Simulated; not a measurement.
Consider a (001) superlattice of 12 layers of AlN and 8 of TiN (both in the rock salt type), in-plane lattice that of AlN; the cell holds Al12N20Ti8 (AlN held in this type, which need not be the stable form). TiN is a metal, and barriers are from its Fermi level to the edges of the other layer.

The numbers are results of PBE (plane waves to 420 eV, PAW), not measurements. Spin–orbit coupling is left out; the runs are not spin-polarised. Its k-point mesh 13×13×1, Fermi–Dirac width 0.05 eV.

Question: Predict its period and band alignment.

Answer: 
* **period**: 41.85 Å
* **in-plane lattice vector**: 2.878 Å
* **strain of bulk TiN held on this lattice, in plane and along the normal**: -4.15 %, then +1.80 %
* **hole barrier (PBE)**: 1.63 eV
* **electron barrier (PBE)**: 2.81 eV
